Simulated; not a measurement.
The reference is BP in the zinc blende structure (space group F-43m, No. 216; a = 4.5484 Å). Axes: x, y, z lie along the cube axes.

The values are results of an electronic-structure code, PBE, PAW, cutoff 420 eV, no SOC, not measurements.

It is then changed as follows: the cell is compressed by 2.00 % along z with no lateral relaxation, atoms relaxed at fixed cell.

**Question.** Predict the stress tensor and what it implies for the stiffness.

**Answer.** Stress of the strained cell less that of the base (GPa, compression positive):
```
   1.62    0.00    0.00
   0.00    1.62    0.00
   0.00    0.00    6.94
```

Then −Δσ_ii/ε with ε = -0.0200 gives secant stiffness values (nonlinear terms included at this strain): C33 ≈ 347 GPa, C13 ≈ 81 GPa and C23 ≈ 81 GPa.

As a check, the harmonic strain energy −½ V₀ Δσ:ε is 5.1 meV/atom; the computed energy rise is 5.1 meV/atom.

Stability against distortions was not tested.
